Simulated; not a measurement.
Starting geometry of a relaxation of a model of amorphous Nb16O40Li2, as a machine-learned potential (CHGNet) left it. It is a model cell: composition and starting density were chosen by hand, and all elements were melted together. Formal charges leave 2 electrons over.

```
LiNb8O20
1.0
    9.40224     0.00000     0.00000
    0.00000     9.40224     0.00000
    0.00000     0.00000     9.40224
Nb O Li
16 40 2
Cartesian
  2.87884   7.49140   0.84402
  6.10729   8.79535   3.19301
  2.69220   5.39775   4.21982
  7.92106   0.42532   9.31587
  9.13021   3.00040   2.44530
  5.86746   0.74596   6.39258
  4.06498   7.67872   6.89498
  9.22465   9.34773   4.86690
  1.35442   4.39040   9.22197
  0.14855   7.56766   8.10518
  2.33008   2.28975   6.28336
  5.99531   4.37478   6.70718
  5.51460   3.45786   0.13434
  6.20462   5.26363   3.20500
  0.23007   6.42447   2.44783
  2.97367   1.63542   2.31953
  2.52935   7.74555   8.17655
  2.41813   6.65992   2.63061
  7.78470   7.71087   8.73588
  7.18379   9.01297   1.62343
  9.33632   4.75704   1.14666
  4.99852   8.68694   5.35854
  7.45762   3.75554   3.02091
  6.28281   1.72029   9.36082
  0.30090   0.05412   8.80910
  4.83475   0.58152   2.65186
  5.35785   7.09383   3.19217
  5.98265   5.01314   1.17575
  6.58130   5.31463   5.12674
  4.22721   2.78105   1.34872
  9.26077   7.94753   6.26550
  0.58874   5.62875   8.00072
  4.33379   4.67213   3.61261
  2.73919   1.83825   4.11612
  7.81351   6.51668   2.85001
  1.69396   2.89626   8.03034
  7.25615   0.15266   4.70980
  9.31931   1.64659   3.71166
  0.68413   7.25424   0.78221
  2.97951   6.79871   5.43217
  2.39512   4.07571   5.59677
  1.00979   0.93466   6.00824
  7.14381   4.23102   8.11022
  5.07685   9.05533   7.87181
  0.40048   8.18637   3.56299
  4.50156   3.78095   7.97127
  0.81678   4.86246   3.56924
  5.16462   6.27434   7.32524
  3.92349   1.48506   6.64364
  4.67404   7.66772   0.69187
  1.64564   2.89311   1.61001
  2.80473   5.41328   0.30793
  7.51960   0.66396   7.34627
  6.09959   2.63042   5.89032
  2.54363   9.34948   1.47003
  8.60086   1.93624   0.99569
  6.18179   6.66733   9.29603
  5.01807   0.22082   0.39762
```

Computed with PBE, scalar-relativistic without spin-orbit coupling (plane waves to 420 eV, PAW). Sampling: the zone centre alone; Fermi-Dirac width 0.02 eV; no spin polarisation. The cell is held.

Bonds are counted up to Nb-Nb 3.12 Å, Nb-O 2.52 Å, Nb-Li 2.99 Å, O-O 1.58 Å, O-Li 2.33 Å, Li-Li 2.86 Å. Two cations that share two anions don't count as bonded, nor two that share one unless they lie closer than Nb-Nb 3.04 Å, Nb-Li 2.91 Å, Li-Li 2.78 Å.

Question: What does the relaxation do?

Answer: The energy falls by 14 meV/atom in 21 steps, and the largest force component goes from 1.00 to 0.024 eV/Å. The calculation finished and met its thresholds. Stress components of up to 2.3 GPa stay. Mean coordination at one set of cut-offs (metal atoms count anions alone where O, N, F or Cl are present): Nb 5.44 to 5.31, O 2.38 to 2.30, Li 4.00 to 3.50. A later run seeded with moments lost them.

Question: Which 6 atoms move most, and how (Å, apart from the cell's own change and a common shift)?

Answer: 
| atom | dx | dy | dz |
|---|---|---|---|
| Li57 | 0.11 | -0.03 | 0.37 |
| O52 | -0.14 | -0.05 | -0.33 |
| O41 | 0.35 | -0.01 | -0.01 |
| Nb9 | -0.20 | 0.11 | -0.27 |
| O51 | -0.08 | -0.33 | -0.01 |
| O24 | -0.26 | -0.10 | 0.16 |
